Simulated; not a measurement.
Cost and result by functional for the adsorption energy of OH on the 1x1 (100) surface of monoclinic ZrO2 (cut with top plane 2 O), one in a 1x1 cell, started at the site 'hollow O-O-O', in the program (plane waves, PAW). Single points on the PBE structure, on one kind of machine; costs are rough ratios of the slab run's core time (references not counted) to the cheapest single point. r2SCAN's cost holds its higher cutoff (500 against 420 eV). Differences are taken against r2SCAN for comparison alone: no measured value is at hand, so the table doesn't rank accuracy. The points keep PBE's geometry, so the relaxation of a polaron and the settling of charge on one site are left out.

Host crystal: monoclinic ZrO2, with a band gap (PBE, scalar-relativistic without spin-orbit coupling).

Set-up: 26 atoms, 9.4 Å thick at the start under the adsorbate (thin: gaps and levels are the slab's own); mesh 4x4x1; 0.01 eV smearing; dipole correction on; 12 atoms held, the rest relaxed; no symmetry held; spin-polarised, ending with about 1.0 μB a cell, a value that depends on the mesh; orders that need a larger cell were not tried, no spin-orbit, no U, no dispersion correction. The slab shows no gap over 0.04 eV on its mesh. At the end it is bonded to 2 Zr. In PBE it is, or lies within 0.03 eV of, the lowest of the starts that converged. These notes are the PBE run's. r2SCAN: The program's check for a lower electronic state was not made. Adsorption energies are against H2O(g) − ½ H2(g). A negative adsorption energy means that the adsorbate is more stable on the surface than in its reference.

| functional | relative cost | adsorption energy (eV) | less r2SCAN (eV) |
|---|---|---|---|
| RPBE | 1 | 1.66 | 0.22 |
| r2SCAN | 2 | 1.44 | 0.00 |
| PBE (the relaxed run's value) | – | 1.58 | 0.14 |

The values span 0.22 eV, while the single points' costs differ by a factor of roughly 2. Differences are of unrounded values.

The program is a quantum-chemistry and plane-wave code.
